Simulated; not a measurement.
Take ZrO2 (space group P4_2/nmc, No. 137; a = 3.621 Å, c = 5.284 Å) as the base. Axes: x, y, z lie along a, b, c of the conventional cell.

The values are results of an electronic-structure code, PBE, PAW, cutoff 420 eV, no spin-orbit coupling, earlier PAW set, not measurements.

Base values:

The band gap is 4.04 eV. The volume per atom comes out as 11.55 Å³ and the smallest direct gap is 4.14 eV.

Perturbation: uniaxial stress, 5 GPa compression along x, with the cell and atoms free to relax against it.

Q: Estimate the effect on the secant Young's modulus along x, band gap, volume per atom, energy relative to the base and smallest direct gap.

A: The secant Young's modulus along x comes out as 210 GPa; the band gap remains 4.04 eV; the volume per atom falls by 0.07 Å³ to 11.48 Å³; the energy goes up by 4.2 meV/atom; the smallest direct gap shrinks by 0.04 eV (4.14 eV → 4.10 eV).

Load acts through the strain it causes; cell and atoms are relaxed under it. Beyond what the load breaks, stability against distortions was not tested. This is not the structure that ZrO2 has at room temperature and ambient pressure.
